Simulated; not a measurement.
**Unnamed-code run on NbRh (P4/mmm, 2 atoms in the cell): self-consistent single point**

Method: r2SCAN, default PAW files made with PBE (plane waves; the unnamed code).

The input file:

Unnamed-code input:
```yaml
# NbRh
crystal:
  lattice:
    - [2.890882, 0.000000, 0.000000]
    - [0.000000, 2.890882, 0.000000]
    - [0.000000, 0.000000, 3.874515]
  atoms:
    - { symbol: Rh, position: [0.500000, 0.500000, 0.500000] }
    - { symbol: Nb, position: [0.000000, 0.000000, 0.000000] }
basis:
  ecutwfc: 500.0
kpoints:
  mp_grid: { grid: [9, 9, 7] }
hamiltonian:
  xc: r2scan
  pseudopotentials: { kind: paw }
scf:
  occupations: { method: methfessel_paxton, width: 0.1 }
output:
  forces: true
  eigenvalues: true
  stress: true
```

Output, abridged:

```
WARN dft: RAYON_NUM_THREADS=1 ignored (pool sized by the plan → 1); use --threads N
Pseudopotentials: kind: paw
Pseudopotential: Rh, paw, valence charge 17
Pseudopotential: Nb, paw, valence charge 13
Crystal: 2 atoms, lattice volume = 32.380 Å³
Basis set: ecut = 500 eV, 823 PW (Γ), exchange–correlation on 96×96×120 points (64 copies of the dense FFT grid, shifted against one another)
Bands: 19, of which v1, the nominal top of the filled ones, is band 15 counted from 1 (14 counted from 0)
Symmetry: 16 space group operations
Space group: P4/mmm (ITA 123), of the structure as read, at distance tolerance 3.2e-5 Å
k-points: 60 of 567
PAW frozen core: Rh, regenerated for the run's functional
PAW frozen core: Nb, regenerated for the run's functional
Initial density: superposition of atomic densities (neutral atoms: chi_scale 0, normalization atom), corrected by the library's trained network
Initial wavefunctions: pseudopotential atomic-orbital guess
Eigensolver: davidson
Functional: x = r2scan, c = r2scan; τ floored in thin density (d = 2e-4 eV/Å³)
SCF iter   1: F=—  HF=-10979.814309 eV  |F-HF|=—  |Δ(HF+E_count)|=         —  Δρ=2.52e-2  dr2=4.14e-1  dr2_τ=3.65e-2  ethr=1.77e-3  ⟨swp⟩=4.6  Hψ=4681  notcnv=0
all-band conjugate gradients solve this SCF's bands
preconditioner: auto → none
SCF iter   2: F=—  HF=-10979.776646 eV  |F-HF|=—  |Δ(HF+E_count)|=   3.77e-2  S|Δr|=    0.00e0  Δρ=1.46e-2  dr2=6.70e-2  dr2_τ=2.95e-2  ethr=1.38e-3  ⟨swp⟩=2.0  Hψ=1837  notcnv=0  defer=12
SCF iter   3: F=—  HF=-10979.774427 eV  |F-HF|=—  |Δ(HF+E_count)|=   2.22e-3  S|Δr|=    0.00e0  Δρ=4.98e-3  dr2=3.90e-3  dr2_τ=6.46e-4  ethr=2.23e-4  ⟨swp⟩=2.4  Hψ=1667  notcnv=0  defer=12
SCF iter   4: F=—  HF=-10979.775265 eV  |F-HF|=—  |Δ(HF+E_count)|=   8.38e-4  S|Δr|=    0.00e0  Δρ=1.31e-3  dr2=1.68e-4  dr2_τ=3.93e-5  ethr=1.30e-5  ⟨swp⟩=2.2  Hψ=1833  notcnv=0  defer=12
SCF iter   5: F=—  HF=-10979.775398 eV  |F-HF|=—  |Δ(HF+E_count)|=   1.33e-4  S|Δr|=    0.00e0  Δρ=2.13e-4  dr2=1.27e-5  dr2_τ=9.82e-7  ethr=5.61e-7  ⟨swp⟩=2.3  Hψ=1843  notcnv=0  defer=12
SCF iter   6: F=—  HF=-10979.775396 eV  |F-HF|=—  |Δ(HF+E_count)|=   2.03e-6  S|Δr|=    0.00e0  Δρ=3.37e-5  dr2=2.00e-7  dr2_τ=2.15e-8  ethr=4.22e-8  ⟨swp⟩=2.3  Hψ=1653  notcnv=0  defer=12
SCF iter   7: F=-10979.775397 eV  HF=-10979.775397 eV  |F-HF|=6.79e-9  |Δ(HF+E_count)|=   1.48e-7  S|Δr|=    0.00e0  Δρ=6.66e-6  dr2=1.53e-8  dr2_τ=1.07e-9  ethr=3.33e-10  ⟨swp⟩=5.0  Hψ=4138  notcnv=0
SCF 1 converged in 7 iterations: F = -10979.775397 eV  dr2 = 1.53e-8
SCF converged after 7 iterations
Stability not checked (fill_not_monotonic)
Free energy (F): -10979.775397 eV
Harris-Foulkes:  -10979.775397 eV  (|F-HF|=6.79e-9)
Internal energy: -10979.778100 eV  (E = F + TS)
E sigma→0 (E₀):  -10979.776072 eV
Entropy (-TS):   0.002704 eV (1.352 meV/atom)
Fermi energy:    19.346820 eV
Step filling:    the computed levels leave a gap of 0.1135 eV = 1.1 smearing widths
--- Per-component energies (eV) ---
  E_band       = -211.244471
  E_kinetic    = 965.060547
  E_local      = -2456.634973  (includes V_loc(G=0)·N_el)
  E_nonlocal   = 473.168110
  E_hartree    = 851.999305
  E_xc         = -386.309698
  E_vxc        = -550.937582  (∫ρ·V_xc dr)
  E_paw        = -6693.894403  (= ΣΔE_a)
  E_vpaw       = -382.271846  (= ΣTr[D̂ρ^β])
  E_aug_tail   = 0.000611  (compensation charges beyond the density's cutoff)
  E_vtau       = 36.368101  (kinetic-family band-sum trace: ∫τ·v_τ [+ j·A + Jᵃ·Aᵃ] dr)
  E_ewald      = -3732.605208
  E_core_change = -0.562390  (= ΣΔE_core)
  E_smearing   = 0.002704  (= −TS)
  E_closure    = -0.000000  (closes the sum)
  Σ components = -10979.775397   (vs F -10979.775397, Δ=0.00e0)
--- Forces (eV/Å), atoms counted from 1 ---
  atom   1  Rh     0.00000000    -0.00000000    -0.00000000
  atom   2  Nb    -0.00000000     0.00000000     0.00000000
  max |Σ_I F_I| component: 1.12e-28 eV/Å
--- Stress (GPa, compression-positive) ---
       -8.846829      -0.000000       0.000000
       -0.000000      -8.846829      -0.000000
        0.000000      -0.000000      -6.195263
  P = ⅓ Tr σ = -7.9630 GPa (-79.630 kbar)
  The stress holds the Pulay correction. Without it, at fixed plane waves, as pw.x and ABINIT print it: P = -8.0388 GPa
--- Band table (eV; the first three rows and the last of 60) ---
  k-point 0: bands = ["-61.2877", "-37.4385", "-28.4157", "-28.2530", "-28.2530", "-12.7714", "-12.2833", "-12.2833", "12.1498", "13.9986", "14.4747", "17.1435", "17.1435", "18.4585", "18.6012", "20.5954", "23.4232", "23.4232", "23.7604"]
  k-point 1: bands = ["-61.2876", "-37.4390", "-28.4141", "-28.2528", "-28.2528", "-12.7874", "-12.2844", "-12.2844", "12.4451", "14.1634", "14.5970", "17.2437", "17.2437", "18.2202", "18.6282", "20.2635", "22.9906", "22.9906", "23.0543"]
  k-point 2: bands = ["-61.2875", "-37.4403", "-28.4105", "-28.2523", "-28.2523", "-12.8233", "-12.2867", "-12.2867", "13.2595", "14.5689", "14.9352", "17.5041", "17.5041", "17.6349", "18.6909", "19.2732", "21.7772", "22.1146", "22.1146"]
  k-point 59: bands = ["-61.2557", "-37.2423", "-28.4275", "-28.4270", "-28.3773", "-13.0428", "-13.0419", "-12.6431", "15.2571", "15.7584", "15.9827", "16.1260", "17.5747", "17.6708", "18.3950", "19.9629", "22.2564", "24.5987", "27.8607"]
```

The run converged in 7 iterations. NbRh is a metal here: band 16 lies above the Fermi level at k-point 0 and below it at k-point 2. The "gap" of 0.1135 eV in the step-filling line is only the spacing of levels on this finite k-mesh, not a band gap.

The starting cell comes from a database of published, mostly measured structures (it also holds non-ambient and calculated ones), without a prior relaxation at this level. Its lattice was rescaled by a random factor within 2.5 % of one. Spin polarisation is off. With a pressure of about -8 GPa the cell is away from its equilibrium volume at this level. The unnamed code's pressure includes its estimate of the finite-basis (Pulay) stress.
